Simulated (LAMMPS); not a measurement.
MD of CeO2 (fluorite) with 16 % of Ce sites Gd at zero pressure over temperature, 748 atoms (Ce216Gd40O492, with O vacancies that balance the charge of Gd); each row names its start.

Model: classical MD, Buckingham potential of Lewis and Catlow, J. Phys. C 18, 1149 (1985), first set, used with rigid ions (no shells), PPPM sums, short-range terms cut at 10 Å, modified for these runs by an r^-4 repulsive force inside the short-range force's maximum (LAMMPS).

```json
[
 {"T (K), start": "1000, crystal", "state": "crystal in place, with slow hops of O within 100 ps", "volume": "14.262 ± 0.001 Å³/atom", "enthalpy": "-32.9174 ± 0.0004 eV/atom", "first peak of g(r), Ce-O": "2.26 Å, height 5.7", "coordination number of Gd by O": "7.82 (counted to 3.54 Å)", "D(O)": "-"},
 {"T (K), start": "1200, crystal", "state": "crystal in place, with slow hops of O within 100 ps", "volume": "14.346 ± 0.001 Å³/atom", "enthalpy": "-32.8614 ± 0.0006 eV/atom", "first peak of g(r), Ce-O": "2.26 Å, height 5.4", "coordination number of Gd by O": "7.78 (counted to 3.62 Å)", "D(O)": "(9.2 ± 1.0) × 10^-7 cm²/s"},
 {"T (K), start": "1500, crystal", "state": "superionic: O diffuses in a host lattice that stays in place", "volume": "14.454 ± 0.002 Å³/atom", "enthalpy": "-32.7825 ± 0.0005 eV/atom", "first peak of g(r), Ce-O": "2.25 Å, height 4.8", "coordination number of Gd by O": "7.85 (counted to 3.62 Å)", "D(O)": "(1.5 ± 0.1) × 10^-6 cm²/s"},
 {"T (K), start": "2000, crystal", "state": "superionic: O diffuses in a host lattice that stays in place", "volume": "14.650 ± 0.005 Å³/atom", "enthalpy": "-32.643 ± 0.002 eV/atom", "first peak of g(r), Ce-O": "2.24 Å, height 4.5", "coordination number of Gd by O": "7.79 (counted to 3.58 Å)", "D(O)": "(4.4 ± 0.2) × 10^-6 cm²/s"},
 {"T (K), start": "2500, crystal", "state": "superionic: O diffuses in a host lattice that stays in place", "volume": "14.862 ± 0.005 Å³/atom", "enthalpy": "-32.499 ± 0.002 eV/atom", "first peak of g(r), Ce-O": "2.24 Å, height 4.1", "coordination number of Gd by O": "7.72 (counted to 3.58 Å)", "D(O)": "(7.2 ± 0.5) × 10^-6 cm²/s"}
]
```

Caution: the potential ionic pair potential lewis1985a is fitted to static crystal properties with a polarisable anion, which is rigid here.

Caution: the random arrangement on this lattice is imposed, and need not be a phase that exists in equilibrium. Each row has its own random arrangement, so differences between rows, and the slope of ln D, also hold its effect, which the ± values leave out.

Caution (rows 1500, crystal; 2000, crystal; 2500, crystal): a run this short can hold a crystal over, or a liquid under, the potential's own melting point, which these runs don't give.

Estimate the activation energy of O diffusion in the solid from the rows at 1500 to 2500 K. About 0.52 eV from the slope of ln D against 1/T. The row at 1200 K lies above this line, so a fit that includes it gives a lower value.

States go by the mean squared displacement: a species diffuses where it passes 1.5 Å², still rises and gives D over 1e-6 cm²/s; a crystal has left its structure where atoms lie 0.35 Å off their sites on average or a cubic box changes its shape by 3 %, or the axial ratios of another lie 8 % off the starting cell's, which the potential's own relaxation can also do.

Errors of D are the spread over four groups of atoms in one short run; a floor of about 5 %, a picked value, is safer.

The ± values are statistical; the model's systematic error is not in them.
